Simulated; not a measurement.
# A computed series for TiC: response to strain

Take TiC in the rock salt structure (space group Fm-3m, No. 225; a = 4.333 Å; relaxed with 0.1 eV smearing) as the base. Axes: x, y, z lie along the cube axes.

Strains are applied to the cell and any free atomic positions relax.

Calculations: PBE, no spin-orbit coupling.

Candidates:
(a) uniaxial strain ε_zz = −1.00 %
(b) uniaxial strain ε_zz = −1.50 %
(c) uniaxial strain ε_zz = −2.50 %
(d) uniaxial strain ε_zz = −0.50 %

Notes on the quantities. energy relative to the base: free energy F.

Task: Order them by energy relative to the base, lowest first.

Result: (d) uniaxial strain ε_zz = −0.50 % (+0.4 meV/atom), (a) uniaxial strain ε_zz = −1.00 % (+1.7 meV/atom), (b) uniaxial strain ε_zz = −1.50 % (+3.9 meV/atom), (c) uniaxial strain ε_zz = −2.50 % (+11 meV/atom)

Whether these cells are dynamically stable was not tested. The final runs are not spin-polarised.
